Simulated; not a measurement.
CaO under load (space group Fm-3m), PBE, rigid bands. Condition of this run: hydrostatic pressure of 4.4 GPa (compression positive) (the target of the relaxation). Band gap 3.63 eV, N_c = 3.80e19 cm⁻³ and N_v = 1.55e20 cm⁻³ at 300 K, conductivity masses of 0.555 mₑ (electrons) and 1.32 mₑ (holes). Take k_BT = 0.02585 eV.

What thermal injection velocity √(2k_BT/πm) limits a ballistic channel?

7.22e6 cm/s for electrons and 4.68e6 cm/s for holes, a ratio of √(m_h/m_e) = 1.54, for dilute carriers.

Find the intrinsic carrier density and the intrinsic Fermi level.

n_i = √(N_c N_v) exp(−E_g/2k_BT) = 7.67e19 × exp(−70.21) = 2.5e-11 cm⁻³. The level lies (k_BT/2) ln(N_v/N_c) = 18 meV from mid-gap (positive towards the conduction band). Each 0.1 eV added to the gap lowers n_i by a factor of 6.9.

A film of it is 5 nm thick. Estimate the confinement energies in an infinite well.

ħ²π²/(2m t²) = 0.376 eV·nm²/(m/mₑ × t²) gives 27.1 meV for electrons and 11.4 meV for holes, so the gap would widen to about 3.67 eV. Finite barriers and nonparabolic bands lower this, and with several valleys or bands the heaviest mass along the normal sets the lowest level, not this average.

Rigid bands with the computed gap; masses take one relaxation time for all states. Spin-orbit coupling is left out; where it splits the top of the valence band, N_v and the p-type Seebeck coefficient come out somewhat high without it. Geometry: cell and atoms relaxed with PBEsol.
